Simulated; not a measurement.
Output of an unnamed-code run (abridged):

```
WARN dft: RAYON_NUM_THREADS=1 ignored (pool sized by the plan → 1); use --threads N
Pseudopotentials: kind: paw
Pseudopotential: Sn, paw, valence charge 14
Crystal: 2 atoms, lattice volume = 68.925 Å³
Basis set: ecut = 420 eV, 1363 PW (Γ), exchange–correlation on 64×64×64 points (8 copies of the dense FFT grid, shifted against one another)
Bands: 18, of which v1, the nominal top of the filled ones, is band 14 counted from 1 (13 counted from 0)
Symmetry: 12 space group operations
Space group: R-3m (ITA 166), of the structure as read, at distance tolerance 4.1e-5 Å
k-points: 44 of 343
Initial density: superposition of atomic densities (neutral atoms: chi_scale 0, normalization atom), corrected by the library's trained network
Initial wavefunctions: pseudopotential atomic-orbital guess
Eigensolver: davidson
Functional: x = pbe(κ = 0.804, μ = 0.2195149727645171), c = pbe(β = 0.06672455060314922)
SCF iter   1: F=—  HF=-12048.359887 eV  |F-HF|=—  |Δ(HF+E_count)|=         —  Δρ=7.20e-4  dr2=3.16e-4  ethr=1.77e-3  ⟨swp⟩=6.1  Hψ=4294  notcnv=0
all-band conjugate gradients solve this SCF's bands
preconditioner: auto → none
SCF iter   2: F=—  HF=-12048.358877 eV  |F-HF|=—  |Δ(HF+E_count)|=   1.01e-3  Δρ=3.93e-4  dr2=1.43e-4  ethr=1.13e-6  ⟨swp⟩=2.0  Hψ=1914  notcnv=0
SCF iter   3: F=—  HF=-12048.358957 eV  |F-HF|=—  |Δ(HF+E_count)|=   8.01e-5  Δρ=1.39e-4  dr2=9.64e-6  ethr=5.12e-7  ⟨swp⟩=2.0  Hψ=1488  notcnv=0
SCF iter   4: F=—  HF=-12048.358993 eV  |F-HF|=—  |Δ(HF+E_count)|=   3.66e-5  Δρ=6.31e-5  dr2=2.30e-6  ethr=3.44e-8  ⟨swp⟩=2.0  Hψ=969  notcnv=0
iter 5 did not close the SCF: its close was put off for the readings that it lacked (scf_convergence_deferred on its scf_iter line)
SCF iter   5: F=-12048.358996 eV  HF=-12048.358996 eV  |F-HF|=6.61e-9  |Δ(HF+E_count)|=   2.90e-6  Δρ=5.96e-6  dr2=2.80e-8  ethr=8.20e-9  ⟨swp⟩=2.0  Hψ=1409  notcnv=0
SCF iter   6: F=-12048.358996 eV  HF=-12048.358996 eV  |F-HF|=6.77e-9  |Δ(HF+E_count)|=   2.68e-8  Δρ=2.92e-6  dr2=8.47e-9  ethr=1.00e-10  ⟨swp⟩=3.1  Hψ=2942  notcnv=0
SCF 1 converged in 6 iterations: F = -12048.358996 eV  dr2 = 8.47e-9
SCF converged after 6 iterations
Free energy (F): -12048.358996 eV
Harris-Foulkes:  -12048.358996 eV  (|F-HF|=6.77e-9)
Internal energy: -12048.358600 eV  (E = F + TS)
E sigma→0 (E₀):  -12048.358798 eV
Entropy (-TS):   -0.000396 eV (-0.198 meV/atom)
Fermi energy:    7.667635 eV
--- Per-component energies (eV) ---
  E_band       = -250.486264
  E_kinetic    = 374.827134
  E_local      = -2312.742032  (includes V_loc(G=0)·N_el)
  E_nonlocal   = -63.880523
  E_hartree    = 1329.250546
  E_xc         = -764.083620
  E_vxc        = -191.062547  (∫ρ·V_xc dr)
  E_paw        = -8276.026372  (= ΣΔE_a)
  E_vpaw       = -716.129162  (= ΣTr[D̂ρ^β])
  E_aug_tail   = -0.000001  (compensation charges beyond the density's cutoff)
  E_ewald      = -2335.703732
  E_smearing   = -0.000396  (= −TS)
  E_closure    = 0.000000  (closes the sum)
  Σ components = -12048.358996   (vs F -12048.358996, Δ=0.00e0)
--- Forces (eV/Å), atoms counted from 1 ---
  atom   1  Sn    -0.24507100    -0.24507100    -0.24507100
  atom   2  Sn     0.24507100     0.24507100     0.24507100
  max |Σ_I F_I| component: 8.33e-17 eV/Å
--- Stress (GPa, compression-positive) ---
        2.847649       0.667078       0.667078
        0.667078       2.847649       0.667078
        0.667078       0.667078       2.847649
  P = ⅓ Tr σ = 2.8476 GPa (28.476 kbar)
  The stress holds the Pulay correction. Without it, at fixed plane waves, as pw.x and ABINIT print it: P = 2.8200 GPa
--- Band table (eV; the first three rows and the last of 44) ---
  k-point 0: bands = ["-13.9683", "-13.9354", "-13.9354", "-13.8881", "-13.8881", "-13.5895", "-13.5895", "-13.5769", "-13.5769", "-13.5750", "-2.8248", "7.0293", "7.6259", "7.9032", "7.9032", "9.8010", "9.8010", "10.0394"]
  k-point 1: bands = ["-13.9783", "-13.9474", "-13.9309", "-13.8721", "-13.8703", "-13.6112", "-13.6056", "-13.5956", "-13.5591", "-13.5499", "-2.6314", "5.3047", "7.3366", "7.5511", "8.2734", "10.2333", "10.4323", "10.7730"]
  k-point 2: bands = ["-13.9922", "-13.9604", "-13.9193", "-13.8468", "-13.8454", "-13.6328", "-13.6287", "-13.6108", "-13.5450", "-13.5325", "-2.0840", "3.2614", "6.8446", "7.0444", "7.9410", "10.7243", "10.9884", "12.7254"]
  k-point 43: bands = ["-14.0111", "-13.9857", "-13.9214", "-13.8113", "-13.8014", "-13.6702", "-13.6634", "-13.6177", "-13.5187", "-13.5028", "-0.9761", "1.2712", "5.3920", "6.4068", "8.9304", "10.9078", "11.5324", "13.8762"]
```

The structure:

```
CELL_PARAMETERS angstrom
      0.00000     3.25423     3.25423
      3.25423     0.00000     3.25423
      3.25423     3.25423     0.00000
ATOMIC_POSITIONS crystal
  Sn 0.00443 0.00443 0.00443
  Sn 0.25000 0.25000 0.25000
```

Question: Reconstruct the input of this run.

Answer: Other spellings and defaults could give the same log, and not every line can be read from it. The input that was run (DFT, PBE, plane waves, default PAW files):

Unnamed-code input:
```yaml
# Sn
crystal:
  lattice:
    - [0.000000, 3.254234, 3.254234]
    - [3.254234, 0.000000, 3.254234]
    - [3.254234, 3.254234, 0.000000]
  atoms:
    - { symbol: Sn, position: [0.004435, 0.004435, 0.004435] }
    - { symbol: Sn, position: [0.250000, 0.250000, 0.250000] }
basis:
  ecutwfc: 420.0
kpoints:
  mp_grid: { grid: [7, 7, 7] }
hamiltonian:
  xc: pbe
  pseudopotentials: { kind: paw }
scf:
  occupations: { method: fermi_dirac, width: 0.02 }
output:
  forces: true
  eigenvalues: true
  stress: true
```

The starting cell has typed, rounded lattice constants, without a prior relaxation at this level. Its lattice was rescaled by up to half a per cent. One atom was moved a little off its site on purpose. The unnamed code's pressure includes its estimate of the finite-basis (Pulay) stress.

The unnamed code is a program for electronic structure.
